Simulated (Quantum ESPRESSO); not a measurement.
Output of a Quantum ESPRESSO run (abridged):

```
     Message from routine setup:
     using ibrav=0 with symmetry is DISCOURAGED, use correct ibrav instead
     G-vector sticks info
     --------------------
     sticks:   dense  smooth     PW     G-vecs:    dense   smooth      PW
     Sum         745     583    187                13107     9377    1639

     bravais-lattice index     =            0
     lattice parameter (alat)  =       7.2763  a.u.
     unit-cell volume          =     272.4088 (a.u.)^3
     number of atoms/cell      =            2
     number of atomic types    =            2
     number of electrons       =        10.00
     number of Kohn-Sham states=            9
     kinetic-energy cutoff     =      40.0000  Ry
     charge density cutoff     =     200.0000  Ry
     scf convergence threshold =      1.0E-10
     mixing beta               =       0.7000
     number of iterations used =            8  plain     mixing
     Exchange-correlation=  SLA  PZ   NOGX NOGC
                           (   1   1   0   0   0   0   0)

     crystal axes: (cart. coord. in units of alat)
               a(1) = (   0.000000   0.707107   0.707107 )
               a(2) = (   0.707107   0.000000   0.707107 )
               a(3) = (   0.707107   0.707107   0.000000 )

     reciprocal axes: (cart. coord. in units 2 pi/alat)
               b(1) = ( -0.707107  0.707107  0.707107 )
               b(2) = (  0.707107 -0.707107  0.707107 )
               b(3) = (  0.707107  0.707107 -0.707107 )

     ./li_lda_v1.4.uspp.F.UPF
     Pseudo is Ultrasoft, Zval =  3.0
     Using radial grid of  751 points,  5 beta functions with:
     Q(r) pseudized with 10 coefficients,  rinner =    1.150   1.150   1.150

     ./br_lda_v1.4.uspp.F.UPF
     Pseudo is Ultrasoft + core correction, Zval =  7.0
     Using radial grid of  879 points,  6 beta functions with:
     Q(r) pseudized with  8 coefficients,  rinner =    1.100   1.100   1.100
                                                       1.100   1.100

     atomic species   valence    mass     pseudopotential
     Li                3.00     6.94000     Li( 1.00)
     Br                7.00    79.90400     Br( 1.00)

     48 Sym. Ops., with inversion, found

   Cartesian axes

     site n.     atom                  positions (alat units)
         1        Li     tau(   1) = (   0.0000000   0.0000000   0.0000000  )
         2        Br     tau(   2) = (   0.7071068   0.7071068   0.7071068  )

     number of k points=    47  Fermi-Dirac smearing, width (Ry)=  0.0007
                       cart. coord. in units 2pi/alat
        k(    1) = (   0.0000000   0.0000000   0.0000000), wk =   0.0020000
        k(    2) = (   0.0707107   0.0707107  -0.0707107), wk =   0.0160000
        k(    3) = (   0.1414214   0.1414214  -0.1414214), wk =   0.0160000
   [... 44 lines left out ...]

     Dense  grid:    13107 G-vectors     FFT dimensions: (  36,  36,  36)

     Smooth grid:     9377 G-vectors     FFT dimensions: (  30,  30,  30)

     Initial potential from superposition of free atoms

     starting charge       9.5492, renormalised to      10.0000

     Self-consistent Calculation

     iteration #  1     ecut=    40.00 Ry     beta= 0.70
     Davidson diagonalization with overlap
     ethr =  1.00E-02,  avg # of iterations =  4.6

     Threshold (ethr) on eigenvalues was too large:
     Diagonalizing with lowered threshold

     Davidson diagonalization with overlap
     ethr =  1.87E-04,  avg # of iterations =  3.5

     total energy              =     -61.08475112 Ry
     estimated scf accuracy    <       0.02017959 Ry

     iteration #  2     ecut=    40.00 Ry     beta= 0.70
     Davidson diagonalization with overlap
     ethr =  2.02E-04,  avg # of iterations =  1.5

     total energy              =     -61.08621461 Ry
     estimated scf accuracy    <       0.00104529 Ry

     iteration #  3     ecut=    40.00 Ry     beta= 0.70
     Davidson diagonalization with overlap
     ethr =  1.05E-05,  avg # of iterations =  3.5

     total energy              =     -61.08651841 Ry
     estimated scf accuracy    <       0.00008025 Ry

   [... 3 blocks of this kind left out ...]

     iteration #  7     ecut=    40.00 Ry     beta= 0.70
     Davidson diagonalization with overlap
     ethr =  8.63E-12,  avg # of iterations =  4.0

     total energy              =     -61.08653671 Ry
     estimated scf accuracy    <          2.2E-10 Ry

     iteration #  8     ecut=    40.00 Ry     beta= 0.70
     Davidson diagonalization with overlap
     ethr =  2.19E-12,  avg # of iterations =  2.0

     End of self-consistent calculation

          k = 0.0000 0.0000 0.0000 (  1211 PWs)   bands (ev):

   -41.2452 -11.5920   2.0094   2.0094   2.0094   6.7867  12.4113  12.4113
    12.4113

          k = 0.0707 0.0707-0.0707 (  1191 PWs)   bands (ev):

   -41.2451 -11.5480   1.5817   1.9798   1.9798   7.1679  11.8130  12.3589
    12.3590

   [... 45 blocks of this kind left out ...]

     the Fermi energy is     4.0030 ev

!    total energy              =     -61.08653671 Ry
     estimated scf accuracy    <          2.4E-12 Ry
     smearing contrib. (-TS)   =       0.00000000 Ry
     internal energy E=F+TS    =     -61.08653671 Ry

     The total energy is F=E-TS. E is the sum of the following terms:
     one-electron contribution =      -8.14070384 Ry
     hartree contribution      =       6.45612908 Ry
     xc contribution           =     -29.11212754 Ry
     ewald contribution        =     -30.28983441 Ry

     convergence has been achieved in   8 iterations

     Forces acting on atoms (cartesian axes, Ry/au):

     atom    1 type  1   force =    -0.00000000    0.00000000    0.00000000
     atom    2 type  2   force =    -0.00000000    0.00000000   -0.00000000

     Total force =     0.000000     Total SCF correction =     0.000000

          total   stress  (Ry/bohr**3)                   (kbar)     P=      -21.51
  -0.00014622   0.00000000   0.00000000          -21.51        0.00        0.00
   0.00000000  -0.00014622   0.00000000            0.00      -21.51        0.00
   0.00000000   0.00000000  -0.00014622            0.00        0.00      -21.51

   JOB DONE.
```

**Question.** Write an input that gives this output.

**Answer.** Other spellings and defaults could give the same log, and not every line can be read from it. The input that was run (DFT, LDA (PZ), plane waves, GBRV 1.5 ultrasoft (LDA) pseudopotentials):

```fortran
&CONTROL
   calculation = 'scf',
   prefix = 'LiBr',
   outdir = './work',
   pseudo_dir = './',
   tprnfor = .true.,
   tstress = .true.,
/
&SYSTEM
   ibrav = 0,
   nat = 2,
   ntyp = 2,
   ecutwfc = 40,
   ecutrho = 200,
   occupations = 'smearing',
   smearing = 'fd',
   degauss = 0.000734986,
/
&ELECTRONS
   conv_thr = 1.0d-10,
/
ATOMIC_SPECIES
Li     6.9400  li_lda_v1.4.uspp.F.UPF
Br    79.9040  br_lda_v1.4.uspp.F.UPF
CELL_PARAMETERS {angstrom}
   0.000000000     2.722690000     2.722690000
   2.722690000     0.000000000     2.722690000
   2.722690000     2.722690000     0.000000000
ATOMIC_POSITIONS {angstrom}
Li    0.000000000    0.000000000    0.000000000
Br    2.722690000    2.722690000    2.722690000
K_POINTS {automatic}
10 10 10  0 0 0
```

The starting cell comes from a database of computed structures (which also holds hypothetical and non-ambient phases and stackings), without a prior relaxation at this level.
